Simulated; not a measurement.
A self-consistent single point of SrZn₂Sb₂ (P-3m1, 5 atoms in the cell) with the unnamed code.

Computed with LDA (PW92), default PAW files made with PBE (plane waves; the unnamed code).

The change in words: the bulk crystal; kpoints.mp_grid.grid: 8 8 1 → 9 9 5. Reference geometry, an unrelaxed (001) slab one formula unit thick, with vacuum along the third axis:
```yaml
crystal:
  lattice:
    - [4.49932, 0.00000, 0.00000]
    - [-2.24966, 3.89653, 0.00000]
    - [0.00000, 0.00000, 19.65089]
  atoms:
    - { symbol: Sr, position: [0.00000, 0.00000, 0.50000] }
    - { symbol: Zn, position: [0.66667, 0.33333, 0.64378] }
    - { symbol: Zn, position: [0.33333, 0.66667, 0.35622] }
    - { symbol: Sb, position: [0.33333, 0.66667, 0.60682] }
    - { symbol: Sb, position: [0.66667, 0.33333, 0.39318] }
```

Reference input (self-consistent single point, DFT, LDA (PW92), plane waves, default PAW files made with PBE): basis.ecutwfc = 420 eV; kpoints.mp_grid.grid = 8 8 1; hamiltonian.xc = lda; hamiltonian.pseudopotentials = {kind: paw} (the program's default PAW files); scf.occupations.method = fermi_dirac; scf.occupations.width = 0.1 eV. This run's input differs from it in these lines:

Unnamed-code input:
```diff
@@ -4,9 +4,9 @@
     - [-2.249661, 3.896526, 0.000000]
-    - [0.000000, 0.000000, 19.650891]
+    - [0.000000, 0.000000, 7.716680]
   atoms:
-    - { symbol: Sr, position: [0.000000, 0.000000, 0.499997] }
-    - { symbol: Zn, position: [0.666667, 0.333333, 0.643782] }
-    - { symbol: Zn, position: [0.333333, 0.666667, 0.356218] }
-    - { symbol: Sb, position: [0.333333, 0.666667, 0.606822] }
-    - { symbol: Sb, position: [0.666667, 0.333333, 0.393178] }
+    - { symbol: Sr, position: [0.000000, 0.000000, 0.000000] }
+    - { symbol: Zn, position: [0.666667, 0.333333, 0.366150] }
+    - { symbol: Zn, position: [0.333333, 0.666667, 0.633850] }
+    - { symbol: Sb, position: [0.333333, 0.666667, 0.272030] }
+    - { symbol: Sb, position: [0.666667, 0.333333, 0.727970] }
 basis:
@@ -15,3 +15,3 @@
   mp_grid:
-    grid: [8, 8, 1]
+    grid: [9, 9, 5]
 hamiltonian:
```

The program printed (abridged):

```
SCF iter   1: F=—  HF=-22610.833390 eV  |F-HF|=—  |Δ(HF+E_count)|=         —  Δρ=5.80e-3  dr2=2.98e-2  ethr=1.77e-3  ⟨swp⟩=9.1  Hψ=10014  notcnv=0
all-band conjugate gradients solve this SCF's bands
preconditioner: auto → Kerker (q_TF=auto, 2.408 Å⁻¹)
SCF iter   2: F=—  HF=-22610.828857 eV  |F-HF|=—  |Δ(HF+E_count)|=   4.53e-3  Δρ=3.10e-3  dr2=9.99e-3  ethr=4.65e-5  ⟨swp⟩=2.0  Hψ=3118  notcnv=0
   [... lines left out ...]
SCF iter   7: F=—  HF=-22610.826871 eV  |F-HF|=—  |Δ(HF+E_count)|=   7.21e-6  Δρ=3.68e-5  dr2=7.82e-6  ethr=1.01e-7  ⟨swp⟩=2.5  Hψ=2893  notcnv=0
SCF iter   8: F=—  HF=-22610.826870 eV  |F-HF|=—  |Δ(HF+E_count)|=   1.38e-7  Δρ=2.71e-5  dr2=2.41e-6  ethr=1.22e-8  ⟨swp⟩=2.9  Hψ=3549  notcnv=0
SCF iter   9: F=—  HF=-22610.826870 eV  |F-HF|=—  |Δ(HF+E_count)|=   3.86e-7  Δρ=1.33e-5  dr2=7.59e-7  ethr=3.76e-9  ⟨swp⟩=1.2  Hψ=1955  notcnv=0
SCF iter  10: F=-22610.826870 eV  HF=-22610.826870 eV  |F-HF|=5.77e-9  |Δ(HF+E_count)|=   1.87e-7  Δρ=3.02e-6  dr2=1.43e-8  ethr=1.56e-10  ⟨swp⟩=5.0  Hψ=10014  notcnv=0
SCF 1 converged in 10 iterations: F = -22610.826870 eV  dr2 = 1.43e-8
Free energy (F): -22610.826870 eV
Internal energy: -22610.817369 eV  (E = F + TS)
E sigma→0 (E₀):  -22610.822119 eV
Entropy (-TS):   -0.009501 eV (-1.900 meV/atom)
Fermi energy:    8.453213 eV
--- Forces (eV/Å), atoms counted from 1 ---
  atom   1  Sr     0.00000000    -0.00000000     0.00000000
  atom   2  Zn     0.00000000    -0.00000000    -0.00861527
  atom   3  Zn    -0.00000000     0.00000000     0.00861527
  atom   4  Sb     0.00000000     0.00000000     0.06910352
  atom   5  Sb     0.00000000    -0.00000000    -0.06910352
--- Stress (GPa, compression-positive) ---
       -2.826113      -0.000000      -0.000000
       -0.000000      -2.826113      -0.000000
        0.000000      -0.000000      -3.080412
  P = ⅓ Tr σ = -2.9109 GPa (-29.109 kbar)
  The stress holds the Pulay correction. Without it, at fixed plane waves, as pw.x and ABINIT print it: P = -2.9400 GPa
```

The run converged in 10 iterations. Against the reference run of the slab, whose surfaces cut Zn–Sb bonds, the free energy falls by 269 meV/atom and the largest force goes from 0.959 to 0.069 eV/Å.

The starting cell comes from a database of computed structures (which also holds hypothetical and non-ambient phases and stackings), without a prior relaxation at this level. Its lattice was rescaled by up to half a per cent. The unnamed code's pressure includes its estimate of the finite-basis (Pulay) stress. The run gives no clean gap (levels at the Fermi energy touch, overlap or are partly filled at this smearing), which alone does not show that the compound is a metal.
